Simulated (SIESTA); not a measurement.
Worked example: relaxation of cell and atoms of Ga (Cmce, 4 atoms in the cell) in SIESTA.

Method: GGA PBEsol, numerical atomic orbitals TZP, PseudoDojo PBEsol standard norm-conserving potentials (rewritten from UPF to PSML) run with SIESTA.

The change in words: atoms on their sites; MeshCutoff: 400 Ry → 280 Ry; MD.TypeOfRun: default → Broyden; MD.Steps: default → 40; MD.MaxForceTol: default → 0.02 eV/Ang; MD.VariableCell: default → true; MD.MaxStressTol: default → 0.05 GPa. Reference geometry:
```xyz
4
Lattice="2.2487 -3.8108 0.0000 2.2487 3.8108 0.0000 0.0000 0.0000 4.5073" Properties=species:S:1:pos:R:3 pbc="T T T"
Ga     2.2487     2.6302     4.1923
Ga     2.2487     1.1806     1.8886
Ga     2.2487    -1.1806     2.6188
Ga     2.2487    -2.6302     0.3651
```

Reference input (self-consistent single point, DFT, GGA PBEsol, numerical atomic orbitals TZP, PseudoDojo PBEsol standard norm-conserving potentials (rewritten from UPF to PSML)): XC.functional = GGA; XC.authors = PBEsol; potentials = PseudoDojo PBEsol standard; PAO.BasisSize = TZP; PAO.EnergyShift = 0.01 Ry; MeshCutoff = 400 Ry; kgrid.MonkhorstPack = 3 3 3; OccupationFunction = MP; OccupationMPOrder = 0; ElectronicTemperature = 1160.45 K; MaxSCFIterations = 150; SCF.Mixer.Method = Pulay. This run's input differs from it in these lines:

```diff
@@ -17,3 +17,3 @@
 %block AtomicCoordinatesAndAtomicSpecies
-     2.248700000    2.630248670    4.192254684  1
+     2.248700000    2.630248670    4.142254650  1
      2.248700000    1.180601330    1.888579650  1
@@ -27,3 +27,3 @@
 PAO.EnergyShift              0.01 Ry
-MeshCutoff                   400 Ry
+MeshCutoff                   280 Ry
 %block kgrid.MonkhorstPack
@@ -43,2 +43,7 @@
 Diag.ParallelOverK           true
+MD.TypeOfRun                 Broyden
+MD.Steps                     40
+MD.MaxForceTol               0.02 eV/Ang
+MD.VariableCell              true
+MD.MaxStressTol              0.05 GPa
 WriteForces                  true
```

The program printed (abridged):

```
        iscf     Eharris(eV)        E_KS(eV)     FreeEng(eV)     dDmax    Ef(eV) dHmax(eV)
   scf:    1    -8301.750604    -8306.718728    -8306.719807  1.123805 -3.892844  3.410637
   scf:    2    -8307.359680    -8307.050831    -8307.054343  0.189656 -4.036211  2.194026
   scf:    3    -8307.418198    -8307.263923    -8307.272709  0.255010 -4.273003  0.137445
   scf:    4    -8307.267789    -8307.266735    -8307.274736  0.030448 -4.291576  0.068080
   scf:    5    -8307.267066    -8307.266964    -8307.275139  0.008832 -4.282759  0.006516
   scf:    6    -8307.266941    -8307.266954    -8307.275165  0.002277 -4.278309  0.000943
   scf:    7    -8307.266942    -8307.266948    -8307.275165  0.000113 -4.278183  0.000099
   scf:    8    -8307.266946    -8307.266947    -8307.275165  0.000040 -4.278162  0.000358
SCF Convergence by DM+H criterion
max |DM_out - DM_in|         :     0.0000399767
max |H_out - H_in|      (eV) :     0.0003575546
SCF cycle converged after 8 iterations

Using DM_out to compute the final energy and forces

siesta: E_KS(eV) =            -8307.2669

siesta: E_KS - E_eggbox =     -8307.2669

siesta: Atomic forces (eV/Ang):
     1    0.000000   -0.157957    0.016629
     2   -0.000000    0.157957    0.016629
     3   -0.000000   -0.157957   -0.016629
     4    0.000000    0.157957   -0.016629
   Tot    0.000000   -0.000000    0.000000
   Max    0.157957
   Res    0.091701    sqrt( Sum f_i^2 / 3N )
   Max    0.157957    constrained

Stress tensor Voigt[x,y,z,yz,xz,xy] (kbar):       -0.18      -22.33       26.55        0.00       -0.00        0.00
(Free)E + p*V (eV/cell)    -8307.3401
   [... lines left out ...]
siesta: Pressure (static):         -1.34770178  kBar
siesta: Pressure (total):         -1.34770178  kBar
No target stress found, assuming hydrostatic MD.TargetPressure.
Target stress (kBar)
outcell: Cell volume (Ang**3)        :     76.1540
        iscf     Eharris(eV)        E_KS(eV)     FreeEng(eV)     dDmax    Ef(eV) dHmax(eV)
siesta: Pressure (static):          0.19412806  kBar
siesta: Pressure (total):          0.19412806  kBar
outcell: Cell volume (Ang**3)        :     76.1540
siesta: FreeEng =     -8307.308805
   [... lines left out ...]
siesta:    -0.000113    0.000000    0.000000
siesta:     0.000000   -0.000149   -0.000000
siesta:     0.000000   -0.000000   -0.000102

siesta: Cell volume =         76.153973 Ang**3

siesta: Pressure (static):
siesta:                Solid            Molecule  Units
siesta:           0.00000132          0.00000166  Ry/Bohr**3
siesta:           0.00012117          0.00015252  eV/Ang**3
siesta:           0.19412806          0.24435961  kBar
```

The run converged. 

Summary of the result:
| Quantity | Value |
|---|---|
| Free energy E − TS | -8307.3088 eV |
| Highest filled level on the k-point mesh (on the code's own zero) | -4.27 eV |
| Gap between levels on the 3 × 3 × 3 mesh (an artefact: α-Ga is a metal) | 0.35 eV |
| Pressure | 0.02 GPa |
| Largest force (vector length) | 0.003 eV/Å |
| Final cell | a = b = 4.4865 Å, c = 4.3786 Å, α = β = 90.00°, γ = 120.22° |
| Final volume per atom | 19.04 Å³ |
| Relaxation steps | 22 |

The starting cell has typed, rounded lattice constants, without a prior relaxation at this level. Its lattice was rescaled by up to half a per cent. Values carry the incompleteness of an atom-centred basis. The 3 × 3 × 3 k-point mesh is too coarse for this metal: it misses the Fermi surface, so the final cell's shape and volume aren't converged values for PBEsol and need a denser mesh.

Cost on one core of a shared machine: roughly 10 min.
